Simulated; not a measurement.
Take GaP in the zinc blende structure (space group F-43m, No. 216) as the base.

```
GaP
1.0
    0.00000     2.75302     2.75302
    2.75302     0.00000     2.75302
    2.75302     2.75302     0.00000
P Ga
1 1
Direct
  0.75000   0.75000   0.75000
  0.00000   0.00000   0.00000
```

Level of theory: PBE (plane waves to 420 eV, PAW, spin-orbit coupling left out).

Before the change:

```
Item                   Value
-------------------  -------
Band gap             1.58 eV
Lattice parameter a  5.506 Å
```

Modification: a hydrostatic pressure of 1.5 GPa.

Task: What does the calculation give for the band gap and lattice parameter a after the change?

Result: The band gap increases by 0.03 eV (1.58 eV → 1.61 eV); the lattice parameter a shrinks by 0.034 Å (5.506 Å → 5.472 Å).

Load acts through the strain it causes; cell and atoms are relaxed under it. Stability against distortions was not tested. The real GaP has an indirect gap at ambient pressure; PBE makes it direct at Γ before the change. Under the pressure the Γ valley rises above the one near X, and the gap becomes indirect, so the small increase spans a change of valley and is not the shift of either one.

The program is a code for electronic structure.
